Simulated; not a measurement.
## Convergence study of the k-point mesh for Pt3Ti (P4mm, 4 atoms in the cell)

```
CELL_PARAMETERS angstrom
      3.93960     0.00000     0.00000
      0.00000     3.93960     0.00000
      0.00000     0.00000     3.93960
ATOMIC_POSITIONS crystal
  Ti 0.00000 0.00000 0.01269
  Pt 0.00000 0.50000 0.50000
  Pt 0.50000 0.00000 0.50000
  Pt 0.50000 0.50000 0.00000
```

Method: PBE, PAW files (plane waves).

Base settings: basis.ecutwfc = 420 eV; kpoints.mp_grid.grid = 8 8 8; hamiltonian.xc = pbe; hamiltonian.pseudopotentials = {kind: paw} (the program's default PAW files); scf.occupations.method = gaussian; scf.occupations.width = 0.1 eV.

The second cell is the first with its lattice scaled by 0.98.

Only quantities that move along the ladder and can be compared are tabulated.

The count of work is k-points × plane waves × bands × iterations; it is no time. Core times come from one kind of shared machine, to one figure; runs under 30 s give none.

The starting cell has typed, rounded lattice constants, without a prior relaxation at this level. Its lattice was rescaled by up to half a per cent. One atom was moved a little off its site on purpose. Spin polarisation is off. The program's pressure includes its estimate of the finite-basis (Pulay) stress.

Steps (kpoints.mp_grid.grid): 2 2 2; 3 3 3; 4 4 4; 5 5 5; 6 6 6; 7 7 7; 8 8 8; 9 9 9; 10 10 10; 11 11 11; 12 12 12; 15 15 15; 16 16 16; 18 18 18; 20 20 20; 22 22 22; 25 25 25; 27 27 27.

Q: What is the coarsest kpoints.mp_grid.grid that holds the free energy within 2 meV/atom of the last step, with all finer ones?

A: 6 6 6, at 0.024 of the last step's count of work; the step before is off by 2.7 meV/atom.

Q: What is the coarsest kpoints.mp_grid.grid that holds the pressure within 0.05 GPa of the last step, with all finer ones?

A: 7 7 7, at 0.024 of the last step's count of work; the step before is off by 0.08 GPa.

Q: What is the coarsest kpoints.mp_grid.grid that holds the forces within 0.01 eV/Å of the last step, with all finer ones?

A: 5 5 5, at 0.011 of the last step's count of work; the step before is off by 0.026 eV/Å.

```csv
kpoints.mp_grid.grid,free energy less the last step's (meV/atom),energy of the compressed cell less the first (meV/atom),pressure (GPa),largest difference of a force vector from the last step's (eV/Å),count of work / last,core time / last (rough)
2 2 2,224.15,61.26,2.80,0.070,0.0049,–
3 3 3,34.34,64.40,3.28,0.014,0.0037,–
4 4 4,-1.67,52.91,1.30,0.026,0.011,–
5 5 5,2.72,53.85,1.54,0.004,0.011,–
6 6 6,1.55,53.93,1.53,0.008,0.024,–
7 7 7,1.56,54.21,1.59,0.003,0.024,–
8 8 8,0.50,54.39,1.63,0.001,0.046,–
9 9 9,-0.21,54.34,1.61,0.005,0.046,–
10 10 10,-0.73,54.31,1.60,0.003,0.086,–
11 11 11,-0.28,54.21,1.57,0.001,0.086,–
12 12 12,0.17,54.16,1.57,0.003,0.13,0.1
15 15 15,-0.14,54.40,1.61,0.000,0.20,0.2
16 16 16,-0.09,54.40,1.61,0.000,0.28,0.2
18 18 18,0.06,54.33,1.60,0.002,0.37,0.3
20 20 20,0.06,54.41,1.61,0.000,0.49,0.5
22 22 22,-0.06,54.40,1.61,0.000,0.64,0.5
25 25 25,0.05,54.38,1.61,0.000,0.80,0.6
27 27 27,0.00,54.40,1.61,0.000,1.0,1
```

The energy difference between the two cells stays within 1 meV/atom of the last step's from 5 5 5 on, the total only from 8 8 8 on: much of the error is common to both cells and cancels.

Keys are those of the program.
